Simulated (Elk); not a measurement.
**Several settings converged on KF (I4mm, 2 atoms in the cell)**

```
KF
1.0
    0.00000     2.68838     2.68838
    2.68838     0.00000     2.68838
    2.68838     2.68838     0.00000
K F
1 1
Cartesian
  0.00000   0.00000   0.05000
  2.68838   2.68838   2.68838
```

Base method: PBE, all-electron FP-LAPW, Elk's shipped species files, APW+lo basis with extra local orbitals (Elk).

Base settings: xctype = 20; rgkmax = 7.5; stype = 3; swidth = 0.00183747 Ha; ngridk = 3 3 3; tforce = true; gmaxvr = 18 1/bohr; lmaxapw = 10; lmaxo = 8; nxlo = 2.

**The density cutoff**

The second cell is the first with its lattice scaled by 0.98.

The mesh stays at the base's, so the ladder's end is converged at best in this setting alone.

Only quantities that move along the ladder and can be compared are tabulated; the gap is left out on so coarse a mesh.

| gmaxvr | free energy less the last step's (meV/atom) | energy of the compressed cell less the first (meV/atom) |
|---|---|---|
| 6.8 1/bohr | -7.70 | 16.79 |
| 7.6 1/bohr | -4.55 | 16.19 |
| 8.4 1/bohr | -3.28 | 15.92 |
| 9.6 1/bohr | -2.58 | 15.64 |
| 10.8 1/bohr | -2.62 | 15.60 |
| 11.8 1/bohr | -1.87 | 15.34 |
| 13.6 1/bohr | -1.26 | 15.15 |
| 18 1/bohr | 0.00 | 14.75 |

State of the energy of the compressed cell less the first at the end of the ladder: still drifting one way, by 0.59 meV/atom over the last two steps, so the last step is no safe reference.

Coarsest gmaxvr that holds the free energy within 5 meV/atom of the last step, with all finer ones: 7.6 1/bohr; the step before is off by 7.7 meV/atom.

Two neighbours can agree and both be off: 9.6 1/bohr and 10.8 1/bohr differ by 0.03 meV/atom in the free energy, yet lie about 2.6 meV/atom from the last step.

**The setting lmaxapw**

Moved along: lmaxo.

The mesh stays at the base's, so the ladder's end is converged at best in this setting alone.

Only quantities that move along the ladder and can be compared are tabulated; the gap is left out on so coarse a mesh.

```tsv
lmaxapw	free energy less the last step's (meV/atom)
6	-2.99
7	-1.52
9	-0.19
10	-0.05
12	0.00
14	0.00
```

Coarsest lmaxapw that holds the free energy within 0.5 meV/atom of the last step, with all finer ones: 9; the step before is off by 1.5 meV/atom.

On the base run: the starting cell has typed, rounded lattice constants, without a prior relaxation at this level. Its lattice was rescaled by up to half a per cent. One atom was moved a little off its site on purpose. Values depend on the basis (sphere radii, cutoffs, local orbitals), which need not be converged.

Left out of this page: 2 runs of the series outside the window shown, repeating another row's setting, or not comparable.
